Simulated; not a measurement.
Functionals compared on Cl on the 1x1 (101) surface of anatase TiO2 (cut with top plane O), one in a 2x1 cell, started at the site 'over Ti at depth 0.9 Å', in the program (plane waves, PAW). The structure was relaxed with PBE; the other rows are single points on it, each with its references at the same level. Cutoff 420 eV (500 eV for r2SCAN). The points keep PBE's geometry, so the relaxation of a polaron and the settling of charge on one site are left out.

Slab: 37 atoms, 9.4 Å thick at the start under the adsorbate (thin: gaps and levels are the slab's own); k 3x4x1, smearing 0.01 eV, dipole-corrected; 14 atoms held, the rest relaxed; no symmetry held; spin-polarised, ending with about 1.0 μB a cell; orders that need a larger cell were not tried, no spin-orbit, no U, no dispersion correction. At the end it is bonded to Ti. In PBE it is, or lies within 0.03 eV of, the lowest of the starts that converged. These notes are the PBE run's. r2SCAN: The program's check for a lower electronic state was not made. Adsorption energies are against ½ Cl2(g). A negative adsorption energy means that the adsorbate is more stable on the surface than in its reference.

```tsv
functional	adsorption energy (eV)	gap of the slab on its k-mesh (eV)	highest filled level below the top vacuum level (eV)	magnetic moment of the cell (μB)	rough cost of the single point
PBE	0.92	0.93	7.84	1.00	–
RPBE	[?]	[?]	[?]	1.00	around 8 core-minutes (rough)
r2SCAN	0.74	1.40	8.13	1.00	about 11 core-minutes (a rough figure)
```

What belongs in the gaps?


- RPBE, adsorption energy (eV): 1.05
- RPBE, gap of the slab on its k-mesh (eV): 0.95
- RPBE, highest filled level below the top vacuum level (eV): 7.75

The program is an electronic-structure code.
